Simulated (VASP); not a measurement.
Lattice constant a of rock-salt alkali halides: LDA against PBE

VASP (plane waves, PAW); cells keep the symmetry of their structure type. Static lattice, each level at its own minimum.

Here x stands for PBE a and y for LDA less PBE.

```
solid  PBE a (Å)  LDA less PBE (Å)  cut-off (eV)
-----  ---------  ----------------  ------------
LiCl       5.150            -0.184           520
KF         5.433            -0.254           520
LiBr       5.511            -0.198           520
KCl        6.389            -0.301           520
NaI        6.532            -0.268           520
RbCl       6.704                 ?           520
RbBr       7.022            -0.346           520
KI         7.190            -0.361           520
```

Using a straight line, estimate the missing y at x = 6.704 from the other rows, showing the fit.

With u = x - 6.2, the rows have u = -1.0500, -0.7670, -0.6890, 0.1890, 0.3320, 0.8220, 0.9900. Means: u -0.024714, y -0.2731. About the means, the sum of products is -0.31048 and the sum of squares of u is 3.9630; the slope is their ratio. Least squares gives y = -0.2751 - 0.07835·u. Residuals (row less fit): 0.0088, -0.0390, 0.0231, -0.0111, 0.0331, -0.0065, -0.0083; standard error 0.0263 (degrees of freedom: 5). The slope is -0.0784 with a standard error of 0.013. At the withheld row, u = 0.5040, so y = -0.2751 - 0.07835 × 0.5040 = -0.3146 Å. The calculation gives -0.319 Å, 0.0044 Å below the prediction (2.5 % of the range of y in the table). The row lies between fitted rows. From the scatter of the fitted rows alone, a prediction at this place has a standard error of 0.0290 Å, so the miss is 0.2 times that.

The rows are a random draw from the solids of this series computed here; series whose standard error about the line passes 12 to 30 % of the range of y, or with no trend, aren't shown in this form.
